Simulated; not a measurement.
Consider a 16-atom cell of (Ru,Ti) started in the hexagonal close-packed structure, site fractions Ru 0.750, Ti 0.250, short-range order -0.06 in the first shell of the mixed sites (0 is random, a negative value favours unlike neighbours), space group P1 at the end. Its start:

```xyz
16
Lattice="-0.0178 -4.7805 -4.4068 0.0255 4.7522 -4.3756 5.4953 0.0392 4.3863" Properties=species:S:1:pos:R:3 pbc="T T T"
Ru     1.3263    -0.7545    -3.2471
Ru     5.5400     1.5846     1.1512
Ru     5.4799    -3.1513     1.0429
Ru     4.0730    -0.7968     1.0699
Ti     2.8335     1.5658    -3.5083
Ru     2.7605    -3.1589    -3.2355
Ru     1.4236     3.8816    -3.2747
Ru     4.1895    -0.7645    -3.2819
Ru     2.7547    -1.5523    -1.1926
Ti     1.3949     0.7869    -0.9590
Ru     1.3165     0.7676    -5.5475
Ti     0.0824     3.0121    -5.4689
Ru     4.0176     0.9268    -1.1070
Ru     4.1677    -4.0379    -1.1752
Ti     2.7073     3.3811    -0.9745
Ru    -0.0434    -1.6034    -5.4608
```

The mixing enthalpy is taken against the end members in the hexagonal close-packed type (which need not be the stable form of Ru and Ti), relaxed in the same cell and mesh.

The numbers are results of PBE (plane waves to 420 eV, PAW), not measurements. No spin–orbit coupling; the runs are not spin-polarised. Its k-point mesh 6×6×6, Fermi–Dirac width 0.05 eV.

```
end member  weight  volume per atom (Å³)
----------  ------  --------------------
Ru           0.750                 13.77
Ti           0.250                 17.39
```

Predict the alloy's volume, Ru–Ru bond lengths and mixing enthalpy.


```
Quantity                                                                                          Result
----------------------------------------------------------  --------------------------------------------
volume per atom                                                                                 14.35 Å³
Ru–Ru bonds                                                 2.720 Å on average, from 2.606 to 2.812 (53)
mixing enthalpy per site of the mixed sublattice                                                -206 meV
departure of the mean lattice parameter from Vegard's line                                        -0.6 %
```
